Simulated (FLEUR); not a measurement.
Several settings converged on ZnS (R3m, 2 atoms in the cell)

```yaml
crystal:
  lattice:
    - [0.00000, 2.71853, 2.71853]
    - [2.71853, 0.00000, 2.71853]
    - [2.71853, 2.71853, 0.00000]
  atoms:
    - { symbol: Zn, position: [0.00531, 0.00531, 0.00531] }
    - { symbol: S, position: [0.25000, 0.25000, 0.25000] }
```

Base method: PBE, all-electron FLAPW (FLEUR), scalar-relativistic valence run with FLEUR.

Base settings: Kmax = 4.1 1/bohr; GmaxXC = 14.3 1/bohr; xcFunctional = pbe; jspins = 1; l_soc = F; mode = hist; fermiSmearingEnergy = 0.00073499 Htr; mesh (inpgen div1-3) = 4 4 4; inpgen gamma flag = true; Gmax = 14.3 1/bohr.

Core times come from one kind of shared machine, to one figure; runs under 30 s give none.

**Shifted k-point meshes**

In this ladder: kpt_gamma = false.

Only quantities that move along the ladder and can be compared are tabulated.

```tsv
kpt_div	free energy less the last step's (meV/atom)	largest difference of a force vector from the last step's (eV/Å)	core time / last (rough)
2 2 2	10.78	0.494	–
4 4 4	-0.55	0.025	–
6 6 6	-0.06	0.002	0.07
8 8 8	-0.05	0.000	0.1
10 10 10	-0.01	0.000	0.3
12 12 12	0.00	0.000	0.3
18 18 18	0.00	0.000	1
```

Coarsest kpt_div that holds the free energy within 2 meV/atom of the last step, with all finer ones: 4 4 4; the step before is off by 11 meV/atom.

Coarsest kpt_div that holds the forces within 0.01 eV/Å of the last step, with all finer ones: 6 6 6, at about 0.07 of the last step's time; the step before is off by 0.025 eV/Å.

**The width of Fermi-Dirac smearing**

The mesh stays at the base's, so the ladder's end is converged at best in this setting alone.

Only quantities that move along the ladder and can be compared are tabulated.

| fermiSmearingEnergy | free energy less the last step's (meV/atom) | largest difference of a force vector from the last step's (eV/Å) | gap on the mesh (eV) |
|---|---|---|---|
| 0.0367493 Htr | -216.37 | 0.023 | 2.038 |
| 0.0183747 Htr | -12.32 | 0.003 | 2.002 |
| 0.00734986 Htr | -0.09 | 0.000 | 1.998 |
| 0.00367493 Htr | 0.00 | 0.000 | 1.998 |

Widest fermiSmearingEnergy that holds the gap on the mesh within 0.02 eV of the last step, with all finer ones: 0.0183747 Htr; the step before is off by 0.040 eV.

Widest fermiSmearingEnergy that holds the free energy within 2 meV/atom of the last step, with all finer ones: 0.00734986 Htr; the step before is off by 12 meV/atom.

Widest fermiSmearingEnergy that holds the forces within 0.01 eV/Å of the last step, with all finer ones: 0.0183747 Htr; the step before is off by 0.023 eV/Å.

On the base run: the starting cell has typed, rounded lattice constants, without a prior relaxation at this level. Its lattice was rescaled by up to half a per cent. One atom was moved a little off its site on purpose. Values depend on the basis (sphere radii, cutoffs, local orbitals), which need not be converged.
